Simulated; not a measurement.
Take OsO2 in the rutile structure (space group P4_2/mnm, No. 136; a = 4.455 Å, c = 3.180 Å) as the base. Axes: x, y, z lie along a, b, c of the conventional cell.

Level of theory: PBEsol, PAW, 420 eV (scalar-relativistic without spin-orbit coupling).

Modification: an isotropic linear strain of +2.71 %, atoms relaxed at fixed cell.

Problem. Predict the stress tensor and what it implies for the stiffness.

Solution. Stress of the strained cell less that of the base (GPa, compression positive):
```
  -19.0     0.0     0.0
    0.0   -19.0     0.0
    0.0     0.0   -25.5
```

Then B = −ΔP/(ΔV/V₀) with ΔV/V₀ = 0.0835 gives secant stiffness values (nonlinear terms included at this strain): B (at held cell shape, above the free-shape value) ≈ 254 GPa.

As a check, the harmonic strain energy −½ V₀ Δσ:ε is 57 meV/atom; the computed energy rise is 63 meV/atom.

Stability against distortions was not tested. No Hubbard U is applied, and correlation can decide whether such a compound is a metal. All final runs are without spin polarisation.
